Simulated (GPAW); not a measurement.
GPAW run on GeTe (P1, 2 atoms in the cell): self-consistent single point.

Method of the run: PBE, GPAW PAW datasets PBE (gpaw-data 1.0.1) (plane waves; GPAW).

The change in words: atoms moved at random. Reference geometry:
```
GeTe
1.0
    2.05428     1.18604     3.60839
   -2.05428     1.18604     3.60839
    0.00000    -2.37208     3.60839
Ge Te
1 1
Direct
  0.99223   0.99223   0.99223
  0.52878   0.52878   0.52878
```

Reference input (self-consistent single point, DFT PBE, plane waves, GPAW PAW datasets PBE (gpaw-data 1.0.1)): mode = pw; ecut = 550 eV; xc = PBE; kpts = 10 10 10; mesh shift (steps) = 0 0 0; occupations.name = fermi-dirac; occupations.width = 0 eV; nbands = -8; convergence.bands = -6; symmetry.symmorphic = false; symmetry.tolerance = 0.0005; maxiter = 120. This run's input differs from it in these lines:

```diff
@@ -8,4 +8,4 @@
                     [0.000000, -2.372080, 3.608390]],
-              scaled_positions=[[0.992230, 0.992230, 0.992230],
-                                [0.528777, 0.528777, 0.528777]],
+              scaled_positions=[[0.992546, 0.995447, 0.988846],
+                                [0.528461, 0.525560, 0.532161]],
               pbc=True)
```

Log, with long lists cut:

```
     iter     time        total  log10-change:
                         energy   eigst   dens
iter:   1 --:--:--    -7.862197   +0.19
iter:   2 --:--:--    -7.865333   -0.71  -1.24
iter:   3 --:--:--    -7.863262c  -2.35  -1.26
iter:   4 --:--:--    -7.864435c  -3.59  -1.81
iter:   5 --:--:--    -7.863062c  -4.05  -2.04
iter:   6 --:--:--    -7.863096c  -5.39  -2.50
iter:   7 --:--:--    -7.863056c  -5.26  -2.63
iter:   8 --:--:--    -7.863061c  -6.26  -3.14
iter:   9 --:--:--    -7.863059c  -6.10  -3.21
iter:  10 --:--:--    -7.863058c  -7.38  -3.67
iter:  11 --:--:--    -7.863058c  -8.86c -4.01c
Converged after 11 iterations.

Dipole moment: (0.155731, -0.317760, 2.591888) |e|*Ang

Energy contributions relative to reference atoms: (reference = -241888.321286)

Kinetic:        +19.120317
Potential:      -18.264951
External:        +0.000000
XC:              -8.855835
Entropy (-ST):   +0.000000
Local:           +0.137411
SIC:             +0.000000
--------------------------
Free energy:     -7.863058
Extrapolated:    -7.863058

Showing only first 2 kpts
 Kpt  Band  Eigenvalues  Occupancy
  0     3      4.81155    2.00000
  0     4      4.89573    2.00000
  0     5      9.09734    0.00000
  0     6      9.83663    0.00000

  1     3      4.77011    2.00000
  1     4      5.17453    2.00000
  1     5      9.02990    0.00000
  1     6      9.61143    0.00000

Fermi level: 6.88284

Gap: 0.446 eV
Transition (v -> c):
   [... lines left out ...]
Direct/indirect transitions are different
Direct gap: 0.653 eV
Transition at: (s=0, k=46, n=4, [0.00, 0.50, 0.00])
Energy (eV): -7.863058

Forces in eV/Ang:
  0 Ge    0.03827   -0.07340    0.45850
  1 Te   -0.03898    0.07478   -0.47429

Stress tensor:
    -0.027988     0.000505    -0.001079
     0.000505    -0.026189     0.002084
    -0.001079     0.002084    -0.020050
Stress (GPa, Voigt): [-4.4842 -4.196  -3.2123  0.3339 -0.1729  0.0809]
```

The run converged in 11 iterations. GPAW prints stress with tension positive. Against the reference run the free energy stays essentially unchanged (within 1 meV/atom), the pressure stays at 3.96 GPa, the largest force moves little (0.475 to 0.482 eV/Å) and the gap on the mesh goes from 0.477 to 0.446 eV.

The starting cell comes from a database of computed structures (which also holds hypothetical and non-ambient phases and stackings), without a prior relaxation at this level. Its lattice was rescaled by a random factor within 2.5 % of one. For this run, on top of that: atoms moved at random. Spin-orbit coupling is off. With a pressure of about 4 GPa the cell is away from its equilibrium volume at this level.

Cost on one core of a shared machine: roughly 3 min.
